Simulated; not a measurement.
# (Si,Ge): GeSi7

A 64-atom cell of (Si,Ge) started in the diamond structure, site fractions Si 0.875, Ge 0.125, short-range order +0.07 among the nearest mixed sites of the first mixed sublattice (0 is random, a negative value favours unlike neighbours), space group P1 at the end.

The mixing enthalpy is taken against the end members in the diamond type, relaxed in the same cell and mesh.

All values below come from PBE (plane waves to 420 eV, PAW). No spin–orbit coupling; PBE gaps are too small against experiment. Its k-point mesh 2×2×2 shifted by 0.5, 0.5, 0.5, Fermi–Dirac width 0.01 eV.

```
Property                                                                                                Value
----------------------------------------------------------  -------------------------------------------------
volume per atom                                                                                      20.81 Å³
Si–Si bonds (within 1.22 times the sum of covalent radii)        2.372 Å on average, from 2.355 to 2.384 (99)
Ge–Si bonds (within 1.22 times the sum of covalent radii)        2.412 Å on average, from 2.405 to 2.423 (26)
Ge–Ge bonds (within 1.22 times the sum of covalent radii)         2.462 Å on average, from 2.462 to 2.462 (3)
mixing enthalpy per site of the mixed sublattice                                                        6 meV
departure of the mean lattice parameter from Vegard's line  under 0.15 %, inside the noise of the relaxations
PBE gap over the mesh and listed points off it                                                        0.58 eV
```

```xyz
64
Lattice="11.0023 -0.0001 -0.0001 -0.0001 11.0019 0.0016 -0.0001 0.0016 11.0018" Properties=species:S:1:pos:R:3 pbc="T T T"
Si     5.4992    -0.0040    -0.0072
Si     8.2284     2.7262    -0.0367
Si     8.2519    -0.0071     2.7494
Si    -0.0022    -0.0070    -0.0102
Si     2.7534     2.7428    -0.0150
Si     5.4993     5.5105    -0.0091
Si     8.2329     8.2750     0.0216
Si     2.7306    -0.0382     2.7260
Ge     5.5293     2.7695     2.7163
Si     8.2391     5.5407     2.7694
Si     5.5238    -0.0282     5.5302
Si     8.2614     2.7379     5.5110
Si     8.2550    -0.0019     8.2511
Si     0.0427     5.5101    -0.0056
Si     2.7549     8.2477    -0.0008
Ge     0.0221     2.7186     2.7783
Si     2.7248     5.4938     2.7214
Si     5.5179     8.2850     2.7262
Si    -0.0271    -0.0256     5.4835
Si     2.7473     2.7924     5.5178
Ge     5.5225     5.4877     5.5322
Si     8.2583     8.2550     5.5065
Si     2.7767    -0.0155     8.2774
Si     5.4939     2.7373     8.2573
Si     8.2347     5.4827     8.2387
Si    -0.0051     8.2448     2.7482
Si    -0.0027     5.5130     5.5090
Si     2.7247     8.2820     5.5222
Si    -0.0280     2.7757     8.2785
Si     2.7472     5.5070     8.2590
Si     5.5053     8.2520     8.2635
Si     0.0212     8.2796     8.2295
Si     6.8991     1.3429     1.3419
Ge     9.6066     4.1423     1.3551
Si     9.5999     1.3425     4.1481
Si     1.3978     1.3442     1.3457
Si     4.1025     4.1484     1.3391
Si     6.8664     6.8872     1.3768
Si     9.6300     9.6291     1.3820
Ge     4.1083     1.3533     4.1434
Si     6.9296     4.1266     4.1320
Si     9.6297     6.8862     4.1338
Si     6.8781     1.3738     6.8852
Si     9.6235     4.1274     6.8749
Si     9.6234     1.3707     9.6226
Si     1.3746     6.8853     1.3720
Si     4.1290     9.6261     1.3610
Si     1.3915     4.1568     4.1498
Ge     4.1052     6.9048     4.1028
Si     6.8843     9.6244     4.1282
Ge     1.3611     1.3745     6.8865
Si     4.1108     4.1101     6.9164
Si     6.9000     6.9031     6.9049
Si     9.6246     9.6277     6.8747
Si     4.1348     1.3721     9.6326
Si     6.8591     4.1201     9.6170
Ge     9.6302     6.8877     9.6216
Si     1.3557     9.6202     4.1197
Si     1.3754     6.8828     6.8799
Si     4.1325     9.6189     6.8936
Si     1.3799     4.1272     9.6272
Si     4.1266     6.8801     9.6247
Si     6.8720     9.6335     9.6287
Si     1.3828     9.6251     9.6298
```
